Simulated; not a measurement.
## Co-slab (1×1) on hBN (1×1), started at parallel, no shift (facing Co atop B, held by symmetry; layers strained to one cell; started ferromagnetic); the local minimum reached from spacings of both 3.1 and 2.1 Å

Level of theory: PBE+D3(BJ) (plane waves to 420 eV, PAW). No spin–orbit coupling. Its k-point mesh 21×21×1, Fermi–Dirac width 0.05 eV. A dipole correction is on.

The gap between facing atomic planes is 3.35 Å and the step of the vacuum level across the stack (top less bottom) is +0.79 eV. The in-plane strain of Co-slab against the same thin slab relaxed alone is +2.6 % and the interaction energy of the frozen layers is -25.0 meV/Å². The end of the close start of the same cell is spacing 3.34 Å, energy 0.0 meV/Å² against this one and the interaction energy without the D3 term at this geometry is +4.2 meV/Å². The work functions of the lower and upper faces is 4.14 and 4.93 eV and the electron and hole barriers of hBN, by shifting the isolated sheet's edges rigidly with the potential inside it comes out as 2.92 and 1.76 eV. The work function of the Co slab alone, frozen as in the stack, is 4.91 eV on the face that would meet hBN and the electron barrier by the Schottky–Mott rule, from the layers frozen as in the stack is 3.81 eV.

```yaml
crystal:
  lattice:
    - [2.50882, 0.00000, 0.00000]
    - [-1.25441, 2.17270, 0.00000]
    - [0.00000, 0.00000, 27.08500]
  atoms:
    - { symbol: B, position: [0.33333, 0.66667, 0.32749] }
    - { symbol: N, position: [0.66667, 0.33333, 0.32719] }
    - { symbol: Co, position: [0.33333, 0.66667, 0.45100], spin: 1.7 }
    - { symbol: Co, position: [0.66667, 0.33333, 0.52199], spin: 1.7 }
    - { symbol: Co, position: [0.33333, 0.66667, 0.59732], spin: 1.7 }
    - { symbol: Co, position: [0.66667, 0.33333, 0.66850], spin: 1.7 }
```
